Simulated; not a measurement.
## B on the Si site + Fe interstitial (silicon host)

Method: PBE, PAW (plane waves to 420 eV). The supercell holds 216 host sites (3×3×3 repeats of a cell of 8 atoms), with a 2×2×2 shifted k-point sampling for the final energies. Sites at the start: the Si site; void 2.37 Å away. Energies of charged states are corrected for periodic images (point charge plus alignment at distant sites). Dielectric constants: PBE linear response of the host. Host gap at this level: 0.61 eV. These values are not converged in cell size to better than tenths of an eV. PBE underestimates the host's gap, which shifts levels and can delocalise carriers. Spin–orbit coupling is left out, and no Hubbard U is applied to the open shells. Each state is the lowest found from its start.

The name describes the start; the neighbours show where the atoms ended.

Charges with a result: +1, 0, −1. Others weren't obtained, and one of them could lie lower, also by skipping a charge.

```
charge         moment (μB)  point group  largest move off a lattice site (Å)   neighbours of the last Fe atom of the defect at the end (Å)  image correction with alignment (eV)  above the lowest spin state (eV)
------  ------------------  -----------  -----------------------------------  ------------------------------------------------------------  ------------------------------------  --------------------------------
+1†                    3.9            –                                 0.29  B 2.19, Si 2.42, Si 2.42, Si 2.42, Si 2.54, Si 2.54, Si 2.55                                  0.09                              0.00
+1†     not spin-polarised            –                                 0.24  B 1.87, Si 2.35, Si 2.35, Si 2.35, Si 2.62, Si 2.62, Si 2.62                                  0.10                              0.64
0                      3.0          C3v                                 0.28  B 2.19, Si 2.42, Si 2.42, Si 2.42, Si 2.53, Si 2.53, Si 2.53                                  0.00                              0.00
0                      3.0          C3v                                 0.28  B 2.19, Si 2.42, Si 2.42, Si 2.42, Si 2.53, Si 2.53, Si 2.53                                  0.00                              0.00
−1                     2.0          C3v                                 0.33  B 2.17, Si 2.42, Si 2.42, Si 2.42, Si 2.55, Si 2.55, Si 2.55                                  0.06                              0.00
−1†     not spin-polarised            –                                 0.33  B 2.15, Si 2.44, Si 2.44, Si 2.44, Si 2.50, Si 2.50, Si 2.50                                  0.06                              0.66
```

† Not settled in this cell. For charge −1 this concerns only the state that isn't spin-polarised; the lower, spin-polarised one is settled and gives the level below. For charge +1 no level is given: a level filled in part, carriers not clearly localised, level within 0.1 eV of a band edge or past it.

Point groups are those of the whole cell at tolerances of 0.03 and 0.1 Å ("near" where only the looser one holds); none is given for unsettled states.

Starting moments that weren't kept: charge 0 began with 1 μB and ended with 3.0.

Transition levels above the valence-band maximum: ε(0/−1) = 0.47 eV. With a charge missing or unsettled, these needn't be thermodynamic levels.
